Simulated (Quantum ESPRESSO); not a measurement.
## Variants of one calculation on Cs2SnI6 (Fm-3m, 9 atoms in the cell)

```
Cs2SnI6
1.0
    0.00000     5.97810     5.97810
    5.97810     0.00000     5.97810
    5.97810     5.97810     0.00000
Cs Sn I
2 1 6
Direct
  0.25000   0.25000   0.25000
  0.75000   0.75000   0.75000
  0.00000   0.00000   0.00000
  0.24495   0.75505   0.75505
  0.75505   0.24495   0.24495
  0.75505   0.24495   0.75505
  0.24495   0.75505   0.24495
  0.75505   0.75505   0.24495
  0.24495   0.24495   0.75505
```

Base run A: LDA (PZ), GBRV 1.5 ultrasoft (LDA) pseudopotentials (Quantum ESPRESSO), self-consistent single point.

Its settings: ecutwfc = 40 Ry; ecutrho = 200 Ry; occupations = smearing; smearing = gauss; degauss = 0.0036749 Ry; potentials = {Cs: cs_lda_v1.uspp.F.UPF, Sn: sn_lda_v1.4.uspp.F.UPF, I: i_lda_v1.uspp.F.UPF}; K_POINTS = automatic 2 2 2 0 0 0; conv_thr = 1e-09 Ry; mixing_beta = 0.3.

The starting cell comes from a database of computed structures (which also holds hypothetical and non-ambient phases and stackings), without a prior relaxation at this level. Its lattice was rescaled by a random factor within 2.5 % of one. The run gives no clean gap (levels at the Fermi energy touch, overlap or are partly filled at this smearing), which alone does not show that the compound is a metal. Without a gap this mesh is coarse (it stands for a supercell whose shortest vector is 17 Å).

ΔF is the free energy per atom less that of run A. A dash stands where there is no value to compare (another energy zero or no entropy term, no result, no spin, no clean gap, or a mesh too coarse for one). Absolute energies have different zeros for different potentials, functionals, Hubbard and dispersion terms and are not compared across them.

Runs I sample the zone with one or two k-points, far too few for so small a cell.

Run A gave: pressure (GPa) -1.96; largest force (eV/Å) 0.205; k-points 3.

Runs:
- B: ecutrho: 200 Ry → 320 Ry; pseudopotentials: {Cs: cs_lda_v1.uspp.F.UPF, Sn: sn_lda_v1.4.uspp.F.UPF, I: i_lda_v1.uspp.F.UPF} → {Cs: Cs_pbe_v1.uspp.F.UPF, Sn: Sn_pbe_v1.uspp.F.UPF, I: I.pbe-n-kjpaw_psl.0.2.UPF}; input_dft: default → rvv10 [rVV10]
- C: occupations: smearing → tetrahedra_opt; smearing: gauss → default; degauss: 0.0036749 Ry → default
- D: nbnd: default → 45
- E: lattice scaled by 0.985; ecutwfc: 40 Ry → 24 Ry; ecutrho: 200 Ry → 120 Ry
- F: degauss: 0.0036749 Ry → 0.000146997 Ry
- G: conv_thr: 1e-09 Ry → 0.0001 Ry
- H: mixing_beta: 0.3 → 0.5; mixing_mode: default → local-TF
- I: K_POINTS: automatic 2 2 2 0 0 0 → gamma
- J: diago_david_ndim: default → 4

### Question
What does run C change against A?

### Answer
The free energy rises by 1.3 meV/atom, the pressure moves little (-1.96 to -1.95 GPa) and the largest force goes from 0.205 to 0.186 eV/Å.

### Question
What does run E change against A?

### Answer
The free energy goes up by 159 meV/atom, the pressure goes from -1.96 to -3.11 GPa and the largest force goes from 0.205 to 0.020 eV/Å. Shrinking a cell under negative pressure should lower the energy and raise the pressure. That both go the other way is an artefact of the cutoff of 24 Ry, which is too low here.

| run | ΔF (meV/atom) | pressure (GPa) | largest force (eV/Å) | k-points |
|---|---|---|---|---|
| A | 0.00 | -1.96 | 0.205 | 3 |
| B | – | -0.50 | 0.261 | 3 |
| C | 1.28 | -1.95 | 0.186 | 3 |
| D | 0.00 | -1.96 | 0.205 | 3 |
| E | 159.0 | -3.11 | 0.020 | 3 |
| F | 1.24 | -1.95 | 0.186 | 3 |
| G | 0.03 | -1.72 | 0.209 | 3 |
| H | 0.00 | -1.96 | 0.205 | 3 |
| I | 566.0 | 2.68 | 0.424 | 1 |
| J | 0.00 | -1.96 | 0.205 | 3 |
